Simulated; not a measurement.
# (AlN)n/(GaN)m (10-10) superlattices, wurtzite type

Atoms and period relaxed at a fixed in-plane lattice; gaps on the mesh and listed points. Materials are held in the type named, stable or not.

These are PBE (plane waves to 420 eV, PAW) values and carry that method's errors. No spin–orbit coupling; PBE gaps are too small against experiment.

```csv
n/m,in-plane lattice,period (Å),PBE gap (eV)
(1) 2/6,AlN,22.52,2.21
(2) 2/8,AlN,28.23,2.12
(3) 3/5,AlN,22.38,2.32
(4) 4/4,AlN,22.24,2.46
(5) 8/2,AlN,27.38,2.96
(6) 1/1,GaN,5.44,2.56
(7) 1/5,GaN,16.59,1.92
(8) 3/7,GaN,27.48,1.95
(9) 4/4,GaN,21.78,2.20
(10) 7/1,GaN,…,…
(11) 4/4,SiC,22.26,2.36
```

### Question
Fill in the missing entries.

### Answer

- (10) 7/1, PBE gap (eV): 3.10
- (10) 7/1, period (Å): 21.40
